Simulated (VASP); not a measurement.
BaF2: energy against strain

BaF2 (fluorite, Fm-3m, 20.723 Å³/atom and stress up to 0.22 GPa in the relaxed cell, cube axes along x, y and z) under an equal strain ε along x and y, with z held. PBE in VASP (plane waves, PAW), 600 eV, 8×8×8 Γ-centred mesh, Gaussian smearing 0.05 eV; ions are relaxed, or left where forces stay under 0.02 eV/Å, within the symmetry of each cell.

Here s stands for strain and y for E less E0.

| strain (%) | E less E0 (meV/atom) |
|---|---|
| -1.50 | 3.91 |
| -1.00 | 1.76 |
| -0.50 | 0.46 |
| 0.00 | 0.00 |
| 0.50 | 0.29 |
| 1.00 | 1.39 |
| 1.50 | 3.22 |
| 3.00 | ? |

**Question.** Fit y against s with a parabola, and predict the withheld value at s = 3.00.

**Answer.** Least squares gives y = -0.015 - 0.2129·s + 1.5905·s². Residuals (row less fit): 0.027, -0.028, -0.029, 0.015, 0.014, 0.027, -0.024; standard error 0.032 (degrees of freedom: 4). Twice the quadratic coefficient over the volume, 2 × 1.5905 meV × 10⁴ × 0.1602 / 20.723 Å³, is the elastic constants 2(C11 + C12) = 246 ± 2 GPa (± standard error of the fit, which holds the terms cut off). At the withheld row, y = -0.015 - 0.2129 × 3.0 + 1.5905 × 3.0² = 13.661 meV/atom. The calculation gives 12.92 meV/atom, 0.741 meV/atom below the prediction (5.7 % of the range of y in the table). The row lies outside the fitted rows, so this is an extrapolation. From the scatter of the fitted rows alone, a prediction at this place has a standard error of 0.123 meV/atom, so the miss is 6.0 times that.

A polynomial of degree 3 through the 12 other runs of the series gives 12.90 there, so most of the miss is curvature that the fit leaves out. Rows are the converged runs of the series near zero and its far end, less any whose ions stayed unrelaxed beside relaxed ones; series whose fitted rows scatter by over a few per cent of the range, as at a crossing or softening among them, aren't shown in this form. Most that stay on the fit to the last digits aren't either.
